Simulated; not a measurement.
Starting structure for a constructed model of the (111)A surface of zinc-blende CdTe, Cd-terminated, 2x2 Mg adatom at H3 (bottom of the slab: 2 H on 4 bottom sites).

```
CELL_PARAMETERS angstrom
      9.36209     0.00000     0.00000
     -4.68105     8.10781     0.00000
      0.00000     0.00000    31.50000
ATOMIC_POSITIONS crystal
  Te 0.00000 0.00000 0.31184
  Te 0.50000 0.00000 0.31184
  Te 0.00000 0.50000 0.31184
  Te 0.50000 0.50000 0.31184
  Cd 0.33333 0.16667 0.34217
  Cd 0.83333 0.16667 0.34217
  Cd 0.33333 0.66667 0.34217
  Cd 0.83333 0.66667 0.34217
  Te 0.33333 0.16667 0.43317
  Te 0.83333 0.16667 0.43317
  Te 0.33333 0.66667 0.43317
  Te 0.83333 0.66667 0.43317
  Cd 0.16667 0.33333 0.46351
  Cd 0.66667 0.33333 0.46351
  Cd 0.16667 0.83333 0.46351
  Cd 0.66667 0.83333 0.46351
  Te 0.16667 0.33333 0.55451
  Te 0.66667 0.33333 0.55451
  Te 0.16667 0.83333 0.55451
  Te 0.66667 0.83333 0.55451
  Cd 0.00000 0.00000 0.58484
  Cd 0.50000 0.00000 0.58484
  Cd 0.00000 0.50000 0.58484
  Cd 0.50000 0.50000 0.58484
  Te 0.00000 0.00000 0.67584
  Te 0.50000 0.00000 0.67584
  Te 0.00000 0.50000 0.67584
  Te 0.50000 0.50000 0.67584
  Cd 0.33333 0.16667 0.70618
  Cd 0.83333 0.16667 0.70618
  Cd 0.33333 0.66667 0.70618
  Cd 0.83333 0.66667 0.70618
  H  0.00000 0.00000 0.25628
  H  0.50000 0.50000 0.25628
  Mg 0.16667 0.33333 0.74372
```

Calculation: PBE (plane waves to 420 eV, PAW).

Model: 35-atom slab, 15.4 Å thick at the start with caps and adatoms, 3x3x1 mesh, Fermi-Dirac 0.025 eV, dipole correction, 8 atoms held, the rest relaxed; symmetry of the start imposed; no spin (no spin-polarised run to compare, though such a face may carry moments), no spin-orbit, no U. Held atoms (counted from 1): 9, 10, 11, 12, 13, 14, 15, 16.

### Question
Which atoms move most when this structure relaxes, how far, and what energy is gained?

### Answer
the energy falls by 1.28 eV. In PBE it lies 0.18 eV a 1x1 cell over the lowest computed structure of the same composition (2x2 Mg adatom at T4). Moves over a fifth of the largest (Å, atoms counted from 1):

```csv
atom,Δx,Δy,Δz
Cd32,0.01,0.00,-0.88
H33,0.05,-0.03,0.43
H34,0.05,-0.03,0.43
Te1,-0.04,0.02,0.35
Te4,-0.04,0.02,0.35
Cd6,-0.29,0.17,0.01
Cd7,-0.29,0.17,0.01
Mg35,0.00,0.00,0.33
Te26,0.00,0.00,0.32
Cd30,0.01,0.01,0.30
Cd31,0.00,-0.02,0.30
Te2,0.03,-0.02,-0.30
Cd29,-0.02,0.01,0.30
Te3,0.03,-0.02,-0.29
Cd5,0.23,-0.13,0.01
Cd8,0.22,-0.13,-0.01
Cd22,0.00,0.00,0.20
```

Path of the relaxation:

| step | E − E_final (eV) |
|---|---|
| 1 | 1.283 |
| 2 | 0.520 |
| 3 | 0.247 |
| 4 | 0.104 |
| 5 | 0.021 |
| 6 | 0.000 |
| 7 | 0.000 |
